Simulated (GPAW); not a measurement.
## A self-consistent single point of LaAlGe (I4_1md, 6 atoms in the cell) with GPAW

Method: LDA (Perdew-Wang 92), GPAW PAW datasets LDA (gpaw-data 1.0.1) (plane waves; GPAW 25.7.0).

Input as run:

```python
from ase import Atoms
from ase.units import GPa
from gpaw import GPAW

atoms = Atoms(['La', 'La', 'Al', 'Al', 'Ge', 'Ge'],
              cell=[[-2.188155, 2.188155, 7.371595],
                    [2.188155, -2.188155, 7.371595],
                    [2.188155, 2.188155, -7.371595]],
              scaled_positions=[[0.500200, 0.000200, 0.500000],
                                [0.750200, 0.750200, 0.000000],
                                [0.917170, 0.417170, 0.500000],
                                [0.167170, 0.167170, 0.000000],
                                [0.084140, 0.584140, 0.500000],
                                [0.334140, 0.334140, 0.000000]],
              pbc=True)

calc = GPAW(mode={'name': 'pw', 'ecut': 800},
            xc='LDA',
            kpts=(5, 5, 5),
            occupations={'name': 'fermi-dirac', 'width': 0.1},
            nbands=-14,
            symmetry={'symmorphic': False, 'tolerance': 0.0005},
            maxiter=120)

atoms.calc = calc

energy = atoms.get_potential_energy()
print('Energy (eV):', round(energy, 6))
forces = atoms.get_forces()
print('Forces (eV/Ang):')
print(forces.round(5))
stress = atoms.get_stress()
print('Stress (GPa, Voigt):', (stress / GPa).round(4))
```

Output, abridged:

```
Input parameters:
  kpts: [5 5 5]
  maxiter: 120
  mode: {ecut: 800,
         name: pw}
  nbands: -14
  occupations: {name: fermi-dirac,
                width: 0.1}
  symmetry: {symmorphic: False,
             tolerance: 0.0005}

species:
  La:
    name: Lanthanum
    Z: 57.0
    valence: 11
    core: 46
    charge: 0.0
    file: La.LDA.gz

    # Using partial waves for La as LCAO basis

  Al:
    name: Aluminium
    Z: 13.0
    valence: 3
    core: 10
    charge: 0.0
    file: Al.LDA.gz

    # Using partial waves for Al as LCAO basis

  Ge:
    name: Germanium
    Z: 32.0
    valence: 4
    core: 28
    charge: 0.0
    file: Ge.LDA.gz

    # Using partial waves for Ge as LCAO basis

Reference energy: -589069.723865  # eV

Spin-paired calculation

site-packages/gpaw/utilities/gpts.py:44: UserWarning: Initial realspace grid (56,56,54) inconsistent with symmetries.
site-packages/gpaw/utilities/gpts.py:71: UserWarning: Using symmetrized grid: (56,56,56).

  warnings.warn('Using symmetrized grid: ({},{},{}).\n'.format(*N_c))
Convergence criteria:
 Maximum [total energy] change in last 3 cyles: 0.0005 eV / valence electron
 Maximum integral of absolute [dens]ity change: 0.0001 electrons / valence electron
 Maximum integral of absolute [eigenst]ate change: 4e-08 eV^2 / valence electron
 Maximum number of scf [iter]ations: 120

Symmetries present (total): 8
Symmetries with fractional translations: 4
125 k-points: 5 x 5 x 5 Monkhorst-Pack grid
18 k-points in the irreducible part of the Brillouin zone
       k-points in crystal coordinates                weights
   0:     0.00000000    0.00000000    0.00000000          1/125
   1:     0.20000000   -0.20000000    0.00000000          4/125
   2:     0.20000000   -0.20000000    0.20000000          4/125
   [... 7 lines left out ...]
          ...
  17:     0.40000000    0.40000000    0.40000000          8/125

Wave functions: Plane wave expansion
  Cutoff energy: 800.000 eV
  Number of coefficients (min, max): 7216, 7291
  Pulay-stress correction: 0.000000 eV/Ang^3 (de/decut=0.000000)

Occupation numbers: Fermi-Dirac:
  width: 0.1000  # eV

Eigensolver

Densities:
  Coarse grid: 56*56*56 grid
  Fine grid: 112*112*112 grid
  Total Charge: 0.000000

Density mixing:
  Method: separate
  Backend: pulay
  Linear mixing parameter: 0.05
  old densities: 5
  Damping of long wavelength oscillations: 50

Hamiltonian:
  XC and Coulomb potentials evaluated on a 112*112*112 grid
  External potential:
    NoExternalPotential

Number of atoms: 6
Number of atomic orbitals: 56
Number of bands in calculation: 32
Number of valence electrons: 36
Bands to converge: occupied

Density initialized from atomic densities
  32 bands from LCAO basis set

Atomic positions and initial magnetic moments

Positions:
   0 La     0.000000    2.188155    0.002949    ( 0.0000,  0.0000,  0.0000)
   1 La    -0.000000    0.000000   11.060341    ( 0.0000,  0.0000,  0.0000)
   2 Al    -0.000000    2.188155    6.150417    ( 0.0000,  0.0000,  0.0000)
   3 Al     0.000000   -0.000000    2.464619    ( 0.0000,  0.0000,  0.0000)
   4 Ge     2.188155    0.000000    1.240492    ( 0.0000,  0.0000,  0.0000)
   5 Ge     0.000000   -0.000000    4.926290    ( 0.0000,  0.0000,  0.0000)

Unit cell:
           periodic     x           y           z      points  spacing
  1. axis:    yes   -2.188155    2.188155    7.371595    56     0.0749
  2. axis:    yes    2.188155   -2.188155    7.371595    56     0.0749
  3. axis:    yes    2.188155    2.188155   -7.371595    56     0.0553

  Lengths:   7.994777   7.994777   7.994777
  Angles:  148.231115 148.231115  45.544309

Effective grid spacing dv^(1/3) = 0.0930

     iter     time        total  log10-change:
                         energy   eigst   dens
iter:   1 --:--:--   -34.131799
iter:   2 --:--:--   -34.125579   -0.93  -1.13
iter:   3 --:--:--   -34.376486   -0.49  -1.14
iter:   4 --:--:--   -34.014142   -1.22  -1.43
iter:   5 --:--:--   -34.582520   -0.89  -1.64
iter:   6 --:--:--   -33.894876   -0.55  -1.33
iter:   7 --:--:--   -33.905062   -1.42  -2.10
iter:   8 --:--:--   -33.912535c  -1.89  -2.55
iter:   9 --:--:--   -33.911459c  -2.52  -2.25
iter:  10 --:--:--   -33.909756c  -2.97  -2.38
iter:  11 --:--:--   -33.909854c  -3.46  -2.93
iter:  12 --:--:--   -33.909911c  -3.90  -3.00
iter:  13 --:--:--   -33.909817c  -4.20  -2.91
   [... 2 lines left out ...]
iter:  16 --:--:--   -33.909840c  -4.35  -3.06
iter:  17 --:--:--   -33.909850c  -4.97  -3.57
iter:  18 --:--:--   -33.909902c  -4.99  -3.64
iter:  19 --:--:--   -33.909892c  -5.77  -3.44
iter:  20 --:--:--   -33.909855c  -4.94  -3.48
iter:  21 --:--:--   -33.909861c  -5.68  -4.27c
iter:  22 --:--:--   -33.909867c  -6.06  -4.43c
iter:  23 --:--:--   -33.909860c  -5.92  -4.02c
iter:  24 --:--:--   -33.909860c  -6.42  -4.55c
iter:  25 --:--:--   -33.909859c  -6.77  -4.61c
iter:  26 --:--:--   -33.909857c  -6.90  -4.53c
iter:  27 --:--:--   -33.909857c  -7.33  -4.74c
iter:  28 --:--:--   -33.909856c  -7.60c -4.83c

Converged after 28 iterations.

Dipole moment: (1.113613, -1.113613, -4.174905) |e|*Ang

Energy contributions relative to reference atoms: (reference = -589069.723865)

Kinetic:        +52.379743
Potential:      -41.650409
External:        +0.000000
XC:             -43.798122
Entropy (-ST):   -0.068677
Local:           -0.806729
SIC:             +0.000000
--------------------------
Free energy:    -33.944195
Extrapolated:   -33.909856

Showing only first 2 kpts
 Kpt  Band  Eigenvalues  Occupancy
  0    16      7.13519    2.00000
  0    17      8.07018    1.98375
  0    18      8.68781    0.40473
  0    19      8.95998    0.03282

  1    16      8.12183    1.97291
  1    17      8.68245    0.42229
  1    18      8.73851    0.26509
  1    19      9.00345    0.02137

Fermi level: 8.55065

No gap
No difference between direct/indirect transitions
Energy (eV): -33.909856

Forces in eV/Ang:
  0 La    0.00000    0.00000   -0.01371
  1 La    0.00000    0.00000   -0.01371
  2 Al    0.00000    0.00000   -0.05321
  3 Al    0.00000    0.00000   -0.05321
  4 Ge    0.00000    0.00000    0.06729
  5 Ge    0.00000    0.00000    0.06729

Stress tensor:
     0.023297    -0.000000    -0.000000
    -0.000000     0.023297     0.000000
    -0.000000     0.000000     0.019562
Stress (GPa, Voigt): [ 3.7325  3.7325  3.1342  0.     -0.     -0.    ]
```

The run converged in 28 iterations. GPAW prints stress with tension positive.

The starting cell comes from a database of computed structures (which also holds hypothetical and non-ambient phases and stackings), without a prior relaxation at this level. With a pressure of about -4 GPa the cell is away from its equilibrium volume at this level.

Cost on one core of a shared machine: roughly 5 min.
